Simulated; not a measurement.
Start of a relaxation of fcc Al (0 0 1) on 3C silicon carbide (0 0 1) (film strained to the substrate, faces as cut), prepared with a machine-learned potential:

```
CELL_PARAMETERS angstrom
      6.19426     0.00000     0.01468
      0.00000     6.19426    -0.01786
     -0.45640     0.44362    24.61045
ATOMIC_POSITIONS crystal
  C  0.01921 0.24812 0.12325
  C  0.52998 0.24795 0.12323
  C  0.02199 0.74777 0.12308
  C  0.52748 0.74783 0.12309
  C  0.27012 0.00409 0.03792
  C  0.77029 0.00040 0.02986
  C  0.27014 0.50329 0.03761
  C  0.76758 0.50761 0.03003
  C  0.03306 0.23673 0.30094
  C  0.53167 0.23668 0.30095
  C  0.03276 0.73767 0.30093
  C  0.53187 0.73792 0.30098
  C  0.27836 0.99235 0.21167
  C  0.77815 0.99226 0.21248
  C  0.27847 0.49235 0.21184
  C  0.77821 0.49258 0.21262
  C  0.04930 0.23023 0.48111
  C  0.54426 0.23391 0.47971
  C  0.03596 0.72566 0.47723
  C  0.53899 0.72867 0.47813
  C  0.28592 0.98161 0.39005
  C  0.78670 0.98509 0.39009
  C  0.28585 0.48327 0.38963
  C  0.78633 0.48100 0.38935
  Si 0.02424 0.99499 0.16750
  Si 0.52716 0.99487 0.16740
  Si 0.02433 0.49550 0.16762
  Si 0.52723 0.49543 0.16751
  Si 0.77168 0.25096 0.07684
  Si 0.27205 0.25142 0.08092
  Si 0.77195 0.75122 0.07828
  Si 0.27190 0.75103 0.07889
  Si 0.03343 0.98446 0.34598
  Si 0.53381 0.98462 0.34596
  Si 0.03437 0.48469 0.34545
  Si 0.53299 0.48471 0.34535
  Si 0.77983 0.23947 0.25685
  Si 0.27966 0.23933 0.25633
  Si 0.77968 0.74002 0.25683
  Si 0.27966 0.74003 0.25634
  Si 0.78821 0.23315 0.43529
  Si 0.29414 0.23078 0.43322
  Si 0.78460 0.72775 0.43336
  Si 0.28787 0.72915 0.43549
  Al 0.75569 0.78593 0.62632
  Al 0.35132 0.97294 0.62447
  Al 0.56376 0.36952 0.63476
  Al 0.14422 0.57642 0.62788
  Al 0.95514 0.17870 0.62660
  Al 0.96644 0.48577 0.52703
  Al 0.45983 0.63582 0.55242
  Al 0.63029 0.97986 0.52180
  Al 0.33271 0.25788 0.53904
  Al 0.03866 0.96152 0.52861
  Al 0.76448 0.77438 0.80084
  Al 0.36230 0.97483 0.80099
  Al 0.55966 0.37646 0.80092
  Al 0.16739 0.57464 0.80129
  Al 0.96747 0.17088 0.80046
  Al 0.86270 0.47839 0.71544
  Al 0.46066 0.67805 0.71350
  Al 0.66295 0.07057 0.71489
  Al 0.25907 0.27555 0.71306
  Al 0.06387 0.87685 0.71246
  Al 0.76850 0.75904 0.96772
  Al 0.49555 0.05266 0.98574
  Al 0.49398 0.46306 0.98461
  Al 0.03684 0.46014 0.98606
  Al 0.04017 0.05343 0.98490
  Al 0.86986 0.46639 0.88248
  Al 0.46479 0.67073 0.88793
  Al 0.66644 0.07183 0.88316
  Al 0.26832 0.26800 0.89006
  Al 0.06970 0.86699 0.88769
```

Calculation: PBE (plane waves to 420 eV, PAW). Spin–orbit coupling is left out; the runs are not spin-polarised. Its k-point mesh 4×4×1, Fermi–Dirac width 0.05 eV.

Held fixed: cell quantities a, b, gamma; free forces relaxed under 0.04 eV/Å.

Q: What does it relax into, and how much energy is released?

A: The energy falls by 1.254 eV, and the end has space group P1.

```
CELL_PARAMETERS angstrom
      6.19400     0.00028     0.05782
      0.00027     6.19396    -0.06326
     -0.28420     0.26228    24.29016
ATOMIC_POSITIONS crystal
  C  0.01822 0.25246 0.12151
  C  0.52923 0.25270 0.12152
  C  0.02137 0.75232 0.12200
  C  0.52595 0.75293 0.12201
  C  0.26829 0.00377 0.03657
  C  0.76877 0.99437 0.02687
  C  0.27773 0.50193 0.03661
  C  0.77699 0.51093 0.02690
  C  0.02591 0.25253 0.30135
  C  0.52464 0.25211 0.30134
  C  0.02517 0.75243 0.30257
  C  0.52543 0.75214 0.30255
  C  0.27462 0.00257 0.21123
  C  0.77471 0.00184 0.21245
  C  0.27433 0.50233 0.21122
  C  0.77429 0.50310 0.21244
  C  0.03520 0.24780 0.48689
  C  0.51854 0.25588 0.48691
  C  0.02591 0.74739 0.47718
  C  0.52773 0.75675 0.47722
  C  0.27580 0.00439 0.39177
  C  0.77595 0.00764 0.39227
  C  0.27640 0.49987 0.39179
  C  0.77618 0.49663 0.39230
  Si 0.02142 0.00224 0.16674
  Si 0.52719 0.00253 0.16678
  Si 0.02097 0.50250 0.16677
  Si 0.52674 0.50280 0.16674
  Si 0.77328 0.25256 0.07324
  Si 0.27338 0.25268 0.07873
  Si 0.77323 0.75263 0.07678
  Si 0.27328 0.75280 0.07735
  Si 0.02565 0.00531 0.34701
  Si 0.52541 0.00487 0.34703
  Si 0.02594 0.49956 0.34706
  Si 0.52570 0.49912 0.34702
  Si 0.77488 0.25240 0.25689
  Si 0.27486 0.25238 0.25631
  Si 0.77490 0.75236 0.25747
  Si 0.27488 0.75235 0.25689
  Si 0.77644 0.25197 0.44055
  Si 0.27652 0.25197 0.43698
  Si 0.77640 0.75211 0.43507
  Si 0.27650 0.75208 0.43644
  Al 0.77494 0.75194 0.62008
  Al 0.36937 0.94664 0.62721
  Al 0.57924 0.34727 0.63292
  Al 0.17968 0.55687 0.62765
  Al 0.96955 0.15757 0.63249
  Al 0.98216 0.52124 0.53000
  Al 0.55351 0.53447 0.53111
  Al 0.57189 0.98260 0.53014
  Al 0.27701 0.25238 0.55018
  Al 0.00151 0.96888 0.53121
  Al 0.77477 0.75188 0.80023
  Al 0.37276 0.95322 0.80059
  Al 0.56840 0.35398 0.79932
  Al 0.17604 0.55048 0.80062
  Al 0.98065 0.14968 0.79943
  Al 0.87682 0.45796 0.71447
  Al 0.47587 0.65372 0.71326
  Al 0.67255 0.04586 0.71441
  Al 0.27439 0.25151 0.71354
  Al 0.07307 0.85062 0.71317
  Al 0.77289 0.75257 0.96358
  Al 0.48965 0.02843 0.98256
  Al 0.50316 0.45808 0.98377
  Al 0.05542 0.47647 0.98269
  Al 0.04174 0.04786 0.98369
  Al 0.86927 0.44706 0.88113
  Al 0.46921 0.65711 0.88622
  Al 0.67966 0.05676 0.88104
  Al 0.27466 0.25192 0.89373
  Al 0.07944 0.84673 0.88655
```
